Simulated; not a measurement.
Output of an unnamed-code run (abridged):

```
WARN dft: RAYON_NUM_THREADS=1 ignored (pool sized by the plan → 1); use --threads N
Pseudopotentials: kind: paw
Pseudopotential: Cs, paw, valence charge 9
Pseudopotential: I, paw, valence charge 17
Crystal: 2 atoms, lattice volume = 94.588 Å³
Basis set: ecut = 420 eV, 1839 PW (Γ), exchange–correlation on 64×64×64 points (8 copies of the dense FFT grid, shifted against one another)
Bands: 17, of which v1, the nominal top of the filled ones, is band 13 counted from 1 (12 counted from 0)
Symmetry: 8 space group operations
Space group: P4mm (ITA 99), of the structure as read, at distance tolerance 4.6e-5 Å
k-points: 40 of 216 (time reversal used)
PAW frozen core: Cs, regenerated for the run's functional, and the local potential with it
PAW frozen core: I, regenerated for the run's functional, and the local potential with it
Initial density: superposition of atomic densities (neutral atoms: chi_scale 0, normalization atom), corrected by the library's trained network
Initial wavefunctions: pseudopotential atomic-orbital guess
Eigensolver: davidson
Functional: x = pbesol(κ = 0.804, μ = 0.12345679012345678), c = pbesol(β = 0.046)
SCF iter   1: F=—  HF=-13021.167655 eV  |F-HF|=—  |Δ(HF+E_count)|=         —  Δρ=1.65e-3  dr2=3.30e-3  ethr=1.77e-3  ⟨swp⟩=9.5  Hψ=4161  notcnv=0
all-band conjugate gradients solve this SCF's bands
preconditioner: auto → Resta (q_TF=auto, 2.200 Å⁻¹)
SCF iter   2: F=—  HF=-13021.167772 eV  |F-HF|=—  |Δ(HF+E_count)|=   1.18e-4  Δρ=8.53e-4  dr2=7.27e-4  ethr=1.27e-5  ⟨swp⟩=3.5  Hψ=1715  notcnv=0
SCF iter   3: F=—  HF=-13021.168214 eV  |F-HF|=—  |Δ(HF+E_count)|=   4.42e-4  Δρ=2.40e-4  dr2=6.63e-5  ethr=2.80e-6  ⟨swp⟩=2.2  Hψ=969  notcnv=0
SCF iter   4: F=—  HF=-13021.168285 eV  |F-HF|=—  |Δ(HF+E_count)|=   7.18e-5  Δρ=3.33e-5  dr2=9.58e-7  ethr=2.55e-7  ⟨swp⟩=2.0  Hψ=1116  notcnv=0
iter 5 did not close the SCF: its close was put off for the readings that it lacked (scf_convergence_deferred on its scf_iter line)
SCF iter   5: F=-13021.168287 eV  HF=-13021.168287 eV  |F-HF|=6.58e-8  |Δ(HF+E_count)|=   1.57e-6  Δρ=5.30e-6  dr2=2.65e-8  ethr=3.69e-9  ⟨swp⟩=2.6  Hψ=1127  notcnv=0
SCF iter   6: F=-13021.168287 eV  HF=-13021.168287 eV  |F-HF|=5.40e-10  |Δ(HF+E_count)|=   7.40e-8  Δρ=1.80e-6  dr2=2.64e-9  ethr=1.02e-10  ⟨swp⟩=4.1  Hψ=3177  notcnv=0
SCF 1 converged in 6 iterations: F = -13021.168287 eV  dr2 = 2.64e-9
SCF converged after 6 iterations
Free energy (F): -13021.168287 eV
Harris-Foulkes:  -13021.168287 eV  (|F-HF|=5.40e-10)
Internal energy: -13021.168287 eV  (E = F + TS)
E sigma→0 (E₀):  -13021.168287 eV
Fermi energy:    5.799278 eV
--- Per-component energies (eV) ---
  E_band       = -435.466408
  E_kinetic    = 331.915042
  E_local      = -2442.749548  (includes V_loc(G=0)·N_el)
  E_nonlocal   = -57.109393
  E_hartree    = 1213.837629
  E_xc         = -300.289926
  E_vxc        = -255.164568  (∫ρ·V_xc dr)
  E_paw        = -9720.794777  (= ΣΔE_a)
  E_vpaw       = -440.034196  (= ΣTr[D̂ρ^β])
  E_aug_tail   = 0.000019  (compensation charges beyond the density's cutoff)
  E_ewald      = -2046.533635
  E_core_change = 0.556302  (= ΣΔE_core)
  E_smearing   = -0.000000  (= −TS)
  E_closure    = 0.000000  (closes the sum)
  Σ components = -13021.168287   (vs F -13021.168287, Δ=0.00e0)
--- Forces (eV/Å), atoms counted from 1 ---
  atom   1  Cs     0.00000000     0.00000000    -0.03301215
  atom   2  I     -0.00000000     0.00000000     0.03310501
  max |Σ_I F_I| component: 9.29e-5 eV/Å
--- Stress (GPa, compression-positive) ---
       -0.372997       0.000000       0.000000
        0.000000      -0.372997       0.000000
        0.000000       0.000000      -0.376226
  P = ⅓ Tr σ = -0.3741 GPa (-3.741 kbar)
  The stress holds the Pulay correction. Without it, at fixed plane waves, as pw.x and ABINIT print it: P = -0.3830 GPa
--- Band table (eV; the first three rows and the last of 40) ---
  k-point 0: bands = ["-38.9491", "-38.9491", "-38.9491", "-38.9477", "-38.9476", "-16.4101", "-6.7797", "-3.0896", "-3.0896", "-3.0892", "3.8379", "3.8391", "3.8391", "7.6631", "8.0131", "8.0184", "11.7071"]
  k-point 1: bands = ["-38.9491", "-38.9491", "-38.9491", "-38.9477", "-38.9476", "-16.4036", "-6.7818", "-3.1322", "-3.0729", "-3.0729", "3.3473", "3.8007", "3.8007", "8.1798", "8.2487", "8.6440", "11.6035"]
  k-point 2: bands = ["-38.9491", "-38.9491", "-38.9491", "-38.9477", "-38.9475", "-16.3906", "-6.7884", "-3.2049", "-3.0390", "-3.0390", "2.6177", "3.7211", "3.7211", "8.6419", "9.4344", "9.9672", "11.3077"]
  k-point 39: bands = ["-38.9492", "-38.9492", "-38.9492", "-38.9474", "-38.9473", "-16.3388", "-6.4989", "-3.3529", "-3.3529", "-3.3526", "2.5827", "2.5833", "2.5833", "11.0068", "11.0068", "11.0191", "11.7851"]
```

The structure:

```
CELL_PARAMETERS angstrom
      4.55629     0.00000     0.00000
      0.00000     4.55629     0.00000
      0.00000     0.00000     4.55629
ATOMIC_POSITIONS crystal
  Cs 0.00000 0.00000 0.01097
  I  0.50000 0.50000 0.50000
```

### Question
Reconstruct the input of this run.

### Answer
Other spellings and defaults could give the same log, and not every line can be read from it. The input that was run (DFT, PBEsol, plane waves, default PAW files made with PBE):

Unnamed-code input:
```yaml
# CsI
crystal:
  lattice:
    - [4.55629000, 0.00000000, 0.00000000]
    - [0.00000000, 4.55629000, 0.00000000]
    - [0.00000000, 0.00000000, 4.55629000]
  atoms:
    - { symbol: Cs, position: [0.00000000, 0.00000000, 0.01097400] }
    - { symbol: I, position: [0.50000000, 0.50000000, 0.50000000] }
basis:
  ecutwfc: 420.0
kpoints:
  mp_grid: { grid: [6, 6, 6] }
hamiltonian:
  xc: pbesol
  pseudopotentials: { kind: paw }
scf:
  occupations: { method: fermi_dirac, width: 0.01 }
output:
  forces: true
  eigenvalues: true
  stress: true
```

The starting cell has typed, rounded lattice constants, without a prior relaxation at this level. Its lattice was rescaled by up to half a per cent. One atom was moved a little off its site on purpose. Spin-orbit coupling is off. The unnamed code's pressure includes its estimate of the finite-basis (Pulay) stress.

The unnamed code is an electronic-structure program.
